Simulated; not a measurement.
Start of a relaxation of (GaP)7/(GaAs)13 wurtzite (0001) superlattice on GaAs (GaP and GaAs held in this type, which need not be the stable form):

```
CELL_PARAMETERS angstrom
      4.04958     0.00000     0.00000
     -2.02479     3.50704     0.00000
      0.00000     0.00000    65.07446
ATOMIC_POSITIONS crystal
  Ga 0.33333 0.66667 0.00000
  P  0.33333 0.66667 0.03581
  Ga 0.66667 0.33333 0.04762
  P  0.66667 0.33333 0.08343
  Ga 0.33333 0.66667 0.09524
  P  0.33333 0.66667 0.13105
  Ga 0.66667 0.33333 0.14286
  P  0.66667 0.33333 0.17868
  Ga 0.33333 0.66667 0.19049
  P  0.33333 0.66667 0.22630
  Ga 0.66667 0.33333 0.23811
  P  0.66667 0.33333 0.27392
  Ga 0.33333 0.66667 0.28573
  P  0.33333 0.66667 0.32154
  Ga 0.66667 0.33333 0.33335
  As 0.66667 0.33333 0.37191
  Ga 0.33333 0.66667 0.38463
  As 0.33333 0.66667 0.42319
  Ga 0.66667 0.33333 0.43591
  As 0.66667 0.33333 0.47447
  Ga 0.33333 0.66667 0.48719
  As 0.33333 0.66667 0.52575
  Ga 0.66667 0.33333 0.53847
  As 0.66667 0.33333 0.57704
  Ga 0.33333 0.66667 0.58975
  As 0.33333 0.66667 0.62832
  Ga 0.66667 0.33333 0.64103
  As 0.66667 0.33333 0.67960
  Ga 0.33333 0.66667 0.69232
  As 0.33333 0.66667 0.73088
  Ga 0.66667 0.33333 0.74360
  As 0.66667 0.33333 0.78216
  Ga 0.33333 0.66667 0.79488
  As 0.33333 0.66667 0.83344
  Ga 0.66667 0.33333 0.84616
  As 0.66667 0.33333 0.88472
  Ga 0.33333 0.66667 0.89744
  As 0.33333 0.66667 0.93600
  Ga 0.66667 0.33333 0.94872
  As 0.66667 0.33333 0.98728
```

Computed with PBE (plane waves to 420 eV, PAW). Scalar-relativistic, without spin–orbit coupling. Its k-point mesh 9×9×1, Fermi–Dirac width 0.01 eV.

Held fixed: cell quantities a, b, angles; free forces relaxed under 0.02 eV/Å.

What does it relax into, and how much energy is released?

The energy falls by 0.152 eV, and the end has space group P3m1, which the start had and the run cannot lower.

```
CELL_PARAMETERS angstrom
      4.04958     0.00000     0.00000
     -2.02479     3.50704     0.00000
      0.00000     0.00000    65.46832
ATOMIC_POSITIONS crystal
  Ga 0.33333 0.66667 0.99800
  P  0.33333 0.66667 0.03467
  Ga 0.66667 0.33333 0.04616
  P  0.66667 0.33333 0.08288
  Ga 0.33333 0.66667 0.09436
  P  0.33333 0.66667 0.13109
  Ga 0.66667 0.33333 0.14256
  P  0.66667 0.33333 0.17929
  Ga 0.33333 0.66667 0.19077
  P  0.33333 0.66667 0.22750
  Ga 0.66667 0.33333 0.23897
  P  0.66667 0.33333 0.27570
  Ga 0.33333 0.66667 0.28718
  P  0.33333 0.66667 0.32393
  Ga 0.66667 0.33333 0.33531
  As 0.66667 0.33333 0.37348
  Ga 0.33333 0.66667 0.38631
  As 0.33333 0.66667 0.42443
  Ga 0.66667 0.33333 0.43728
  As 0.66667 0.33333 0.47540
  Ga 0.33333 0.66667 0.48825
  As 0.33333 0.66667 0.52637
  Ga 0.66667 0.33333 0.53922
  As 0.66667 0.33333 0.57735
  Ga 0.33333 0.66667 0.59019
  As 0.33333 0.66667 0.62832
  Ga 0.66667 0.33333 0.64117
  As 0.66667 0.33333 0.67930
  Ga 0.33333 0.66667 0.69214
  As 0.33333 0.66667 0.73027
  Ga 0.66667 0.33333 0.74312
  As 0.66667 0.33333 0.78124
  Ga 0.33333 0.66667 0.79409
  As 0.33333 0.66667 0.83221
  Ga 0.66667 0.33333 0.84506
  As 0.66667 0.33333 0.88318
  Ga 0.33333 0.66667 0.89603
  As 0.33333 0.66667 0.93414
  Ga 0.66667 0.33333 0.94699
  As 0.66667 0.33333 0.98507
```
